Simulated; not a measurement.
The parent structure is Ge in the diamond structure (space group Fd-3m, No. 227; a = 5.6744 Å). Axes: x, y, z lie along the cube axes.

Calculations: r2SCAN (plane waves to 500 eV, PAW, no spin-orbit coupling).

Base values:

The valley order is Γ 0.36 eV; L along ⟨111⟩ 0.44 eV; a point along ⟨100⟩, about 0.9 Å⁻¹ from Γ 0.79 eV.

Perturbation: biaxial strain +1.67 %, plane normal [111], relaxed out of plane (Cartesian); in-plane vectors clamped, the third vector and the atoms free.

What does the calculation give for the valley order after the change?

The valley order (the lowest conduction-band minima on the path, energy above the VBM, named in the base's zone) goes from Γ 0.36 eV; L along ⟨111⟩ 0.44 eV; a point along ⟨100⟩, about 0.9 Å⁻¹ from Γ 0.79 eV to Γ 0.04 eV; L along [111] 0.05 eV; L along [1-11] 0.35 eV; a point along [001], about 0.9 Å⁻¹ from Γ 0.74 eV.

The levels and masses belong to the bands next to the band gap. Stability against distortions was not tested.

The program is a quantum-chemistry and plane-wave code.
